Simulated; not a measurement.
We look at the surface energy of the TaC(100) slab, the mean of its two faces. Reaction: 8 TaC (rock salt) → cell A.

Cell A: a slab of TaC (rock salt, Fm-3m) cut along (100), 16 atoms, oblique cell of 3.16 × 4.48 Å (10.0 Å²), symmetry P4/nmm within 0.02 Å, 15.8 Å thick under 16 Å of vacuum, in-plane vectors held at the crystal's; planes from bottom to top: TaC × 8; all atoms within 0.5 Å of the crystal's sites, in a cell too small to show a reconstruction; spin state with PBE: run without spin, k-point mesh 13×9×1.
```
CELL_PARAMETERS angstrom
      3.16489     0.00000     0.00000
     -3.16489     3.16489     0.00000
      0.00000     0.00000    31.66542
ATOMIC_POSITIONS crystal
  C  0.00000 0.50000 0.32279
  C  0.00000 0.00000 0.25044
  C  0.00000 0.50000 0.46394
  C  0.00000 0.00000 0.39415
  C  0.00000 0.50000 0.60585
  C  0.00000 0.00000 0.53606
  C  0.00000 0.50000 0.74956
  C  0.00000 0.00000 0.67721
  Ta 0.00000 0.00000 0.32389
  Ta 0.00000 0.50000 0.25657
  Ta 0.00000 0.00000 0.46550
  Ta 0.00000 0.50000 0.39369
  Ta 0.00000 0.00000 0.60631
  Ta 0.00000 0.50000 0.53450
  Ta 0.00000 0.00000 0.74343
  Ta 0.00000 0.50000 0.67611
```

Reference: TaC (rock salt, Fm-3m), 2 atoms in the cell, the relaxed perfect crystal repeated, atoms not moved again, k-point mesh 13×9×13 on the run's own vectors.

Computed with an electronic-structure code (plane waves, PAW), its PAW set soft_1, cutoff 500 eV. The structures are at rest with PBE, within the held lattices; other levels are single points on them. Neutral cells; Fermi-Dirac smearing of at most 0.05 eV in the solids, energies taken to zero width. The lattices are those relaxed with PBE, so at other levels the solids can be strained. A dispersion term (D3(BJ), or D4 for r2SCAN) was computed beside these levels and is taken off wherever the name lacks it. Space groups of crystals are read within 0.01 Å. Static lattices, no vibrational contributions. The structures are the rest points that the relaxations reached, not proven lowest. The runs are scalar-relativistic, without spin-orbit coupling. No correction for cell size.

Q: What is the computed value (r2SCAN)?

A: 1.71 J/m², for 8 TaC (rock salt) → cell A.

The program is a quantum-chemistry and plane-wave code.
